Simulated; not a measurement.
Step 1 of the relaxation of Ru interstitial in monoclinic HfO2, charge +1: positions (Å) and forces (eV/Å). Computed with PBE, PAW (plane waves to 420 eV). 2×2×2 shifted k-points, spin-polarised from a moment of 1 μB. The relaxation began from host sites, with small random moves. Other starts of this defect can end lower.

```
97
Lattice="10.3230 0.0000 0.0034 0.0000 10.4240 0.0000 -1.8001 0.0000 10.5525" Properties=species:S:1:pos:R:3:forces:R:3 pbc="T T T"
Hf     1.2567     0.1922     1.1467    0.5687   -1.3645   -0.8006
Hf     0.7828     2.4038     3.7941    0.5945   -0.6222    0.4470
Hf     3.5179     2.8126     1.5006    1.6254   -0.0336    2.2152
Hf     3.0326     4.9943     4.1789    0.5499   -0.0190    0.4046
O     -0.4183     0.9024     4.4780    0.0416    0.0145   -0.1052
O      0.0581     1.6723     1.8755   -2.8597   -0.5189    1.2384
O      1.4394     3.8776     5.1473   -0.0007    0.0372    0.1285
O      1.9283     3.9040     2.5328   -0.2628    0.6092   -0.1883
O      2.4272     1.2726     2.7399   -0.5673   -0.2004    0.2288
O      2.8659     1.3798     0.1128   -0.8252   -0.0369    0.1072
O      4.2302     3.5040     3.4467    0.1216   -0.0069   -0.1425
O      4.6767     4.3218     0.7928    0.0588    0.0906   -0.2033
Hf     0.3320     0.2153     6.3749   -0.0866   -0.1632    0.0729
Hf    -0.0746     2.3412     8.9969    0.0415    0.7163   -3.1635
Hf     2.5836     2.8282     6.8118    0.0455    0.1775    0.1251
Hf     2.1207     4.9927     9.4604    0.3781    0.4735   -0.5176
O     -1.3160     0.9505     9.7721   -0.2564   -0.7511    0.5121
O     -0.8615     1.7073     7.1195   -0.1524   -0.0333    0.0338
O      0.5142     3.8711    10.4845    3.8274    3.0467   -3.0043
O      0.9885     3.9546     7.7959    0.1673   -0.0561    0.1156
O      1.4715     1.2640     8.0296    0.3702   -0.3182    0.0871
O      1.9190     1.3435     5.3924    0.0106    0.0550    0.0813
O      3.3303     3.4949     8.7228   -0.1211    0.1017    0.1137
O      3.7734     4.3255     6.0757   -0.0656   -0.0816    0.0366
Hf     1.2322     5.4837     1.1355    1.5796    2.5610    0.0027
Hf     0.7916     7.5911     3.7323   -0.1645    0.0693    0.6419
Hf     3.4792     8.0449     1.5323    0.3329   -0.0696    0.1316
Hf     3.0215    10.2074     4.1820    0.4267    0.0493    0.0847
O     -0.4161     6.0994     4.4705    0.0443    0.0999   -0.1297
O      0.0254     6.9296     1.8374   -0.1850    0.0502    0.0779
O      1.4327     9.0817     5.1482    0.0060    0.0418   -0.0859
O      1.8943     9.1636     2.5100   -0.0996   -0.1911    0.0999
O      2.3786     6.4719     2.7646   -0.1814    0.0061   -0.1768
O      2.8134     6.5538     0.1267    0.2606    0.0151    0.1415
O      4.2306     8.7175     3.4456   -0.1446   -0.0888   -0.1912
O      4.6801     9.5346     0.8089   -0.1471    0.0182   -0.0852
Hf     0.3367     5.4403     6.3687   -0.1318    0.1836    0.3006
Hf    -0.1119     7.5880     9.0200    0.2035    0.4489   -0.6130
Hf     2.5716     8.0494     6.8175    0.1442   -0.1717   -0.0306
Hf     2.1333    10.1956     9.4544    0.3186   -0.3501   -0.4202
O     -1.2841     6.1475     9.7264   -1.0399   -1.3369    1.0576
O     -0.8751     6.9263     7.1194    0.2803   -0.1691   -0.1521
O      0.5383     9.0788    10.4225    0.0421    0.4259    0.3437
O      0.9985     9.1590     7.7915   -0.0499    0.1710   -0.0246
O      1.4796     6.4820     8.0394    0.0235   -0.0991    0.0824
O      1.9186     6.5564     5.3929    0.0003    0.0213   -0.0415
O      3.3238     8.7162     8.7212    0.1019   -0.0188    0.0657
O      3.7784     9.5385     6.0731   -0.1431   -0.0413    0.0676
Hf     6.3956     0.2191     1.0940    0.0690   -0.0180    0.2010
Hf     5.9554     2.3825     3.7433   -0.3650   -0.2024    0.2891
Hf     8.5935     2.8616     1.5162   -1.1661   -2.1569    1.3129
Hf     8.1870     4.9796     4.1794    0.0425    0.3286    0.3755
O      4.7519     0.8891     4.4774   -0.0946    0.0258    0.0067
O      5.1958     1.7179     1.8476    0.3476   -0.2399   -0.2327
O      6.5949     3.8760     5.1508    0.1474    0.0485    0.0415
O      7.0421     3.9459     2.5164    0.2461    0.0758   -0.1035
O      7.5359     1.2719     2.7698    0.1252    0.1773   -0.3486
O      7.9662     1.3217     0.0715    0.2331    0.6988    0.7557
O      9.4467     3.5196     3.4358   -0.5852    0.0715   -0.5432
O      9.8708     4.2912     0.8466   -3.5154    4.1274    0.3723
Hf     5.4909     0.2199     6.3834    0.2575   -0.0355   -0.1488
Hf     5.0535     2.3851     9.0102   -0.0726   -0.1882   -0.4148
Hf     7.7317     2.8348     6.8224    0.0937   -0.0621   -0.0554
Hf     7.2574     4.9936     9.5077    0.4361    0.9431   -2.4912
O      3.8530     0.8923     9.7558   -0.2836   -0.0097   -0.0553
O      4.2971     1.7202     7.1205   -0.0140    0.0144    0.0905
O      5.7358     3.9167    10.4503   -0.2405   -0.6032    0.1082
O      6.1468     3.9393     7.7969   -0.1304    0.1015    0.2432
O      6.6423     1.2641     8.0395   -0.0304    0.0516   -0.0205
O      7.0793     1.3479     5.3990    0.0655   -0.0107    0.0414
O      8.4769     3.5491     8.6860    0.2903   -0.0761    0.4625
O      8.9481     4.3218     6.0817   -0.1395   -0.1253   -0.2553
Hf     6.3947     5.4387     1.1097   -0.3774    0.4278    0.1235
Hf     5.9443     7.6014     3.7449    0.0319    0.0595    0.1512
Hf     8.6458     8.0389     1.5434   -0.4945    0.3434    0.1997
Hf     8.1936    10.1955     4.1838   -0.3608    0.0871    0.1489
O      4.7436     6.1087     4.4871   -0.0293    0.0325   -0.1251
O      5.1896     6.9172     1.8380   -0.0029    0.0569   -0.0005
O      6.5986     9.0869     5.1635    0.0120   -0.0213   -0.1510
O      7.0529     9.1669     2.5146    0.0896   -0.1442   -0.0340
O      7.5390     6.4780     2.7710   -0.0043   -0.0565   -0.1795
O      7.9806     6.5443     0.1237    0.2357    0.0018    0.2557
O      9.3893     8.7093     3.4494    0.1537   -0.1078   -0.2192
O      9.8378     9.5387     0.8000    0.3099    0.1900    0.2648
Hf     5.5011     5.4290     6.3730   -0.1061    0.2865    0.1718
Hf     5.0524     7.5889     9.0206   -0.1245    0.2208   -0.5381
Hf     7.7401     8.0336     6.8145   -0.0853    0.0992    0.1625
Hf     7.2806    10.1999     9.4620    0.0475   -0.2009   -0.5500
O      3.8494     6.1022     9.7484   -0.1776   -0.2070    0.1152
O      4.2861     6.9263     7.1205    0.1262   -0.0377    0.0344
O      5.6974     9.0880    10.4249    0.1060   -0.1440    0.1750
O      6.1533     9.1593     7.8024   -0.0444   -0.0042    0.0412
O      6.6345     6.4745     8.0318   -0.0216   -0.2890    0.4367
O      7.0817     6.5602     5.4065    0.0247   -0.2040   -0.2070
O      8.4948     8.7062     8.7113   -0.1070    0.3594    0.2577
O      8.9330     9.5276     6.0834    0.2013    0.1772   -0.1317
Ru     0.8867     3.0261     0.7245    0.1994   -6.6029    0.9972
```

The cell's energy here lies 2.95 eV above the relaxed end, reached after 8 steps.
